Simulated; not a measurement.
**ZnCu2SnS4: response to strain**

Take ZnCu$_{2}$SnS$_{4}$ (space group I-4, No. 82; a = 5.374 Å, c = 10.755 Å) as the base.

Strains are applied to the cell and any free atomic positions relax.

Calculations: PBEsol (plane waves to 420 eV, PAW, no SOC).

Notes on the quantities. pressure: mean of the normal stresses, compression positive.

| isotropic strain (%) | pressure (GPa) |
|---|---|
| 0 | 0.0 |
| 0.75 | -1.7 |
| 1.5 | ? |
| 2.25 | -4.5 |
| 3 | -5.7 |

**Question.** Fit P = P₀ − Bδ + Cδ² with δ = (1 + ε)³ − 1 to the rows shown and predict the withheld row.

**Answer.** Least squares on the printed values gives P₀ = 0.0 GPa, B = 77.4 GPa (at held cell shape), C = 174 GPa (largest residual 0.0 GPa); this predicts -3.2 GPa, and the run gives -3.2 GPa, in agreement.

No phonon test of stability was made. All final runs are without spin polarisation.

The program is a quantum-chemistry and plane-wave code.
